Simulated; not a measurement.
The structure below was relaxed with PBEsol, spin-orbit coupling left out, at pressure −2 GPa.

```xyz
2
Lattice="0.0000 3.2878 3.2878 3.2878 0.0000 3.2878 3.2878 3.2878 0.0000" Properties=species:S:1:pos:R:3 pbc="T T T"
Mg     0.0000     0.0000     0.0000
Te     1.6439     1.6439     1.6439
```

Problem. Find the space group and the Wyckoff positions.

Solution. Space group F-43m (No. 216); a = b = c = 6.5755 Å, α = β = γ = 90.00°

```
atom  site  symmetry       x       y       z
----  ----  --------  ------  ------  ------
Mg      4a      -43m  0.0000  0.0000  0.0000
Te      4c      -43m  0.2500  0.2500  0.2500
```

Load acts through the strain it causes; cell and atoms are relaxed under it. Whether these cells are dynamically stable was not tested. The cell was made from MgTe in the zinc blende structure (space group F-43m, No. 216) by this change: pressure −2 GPa.
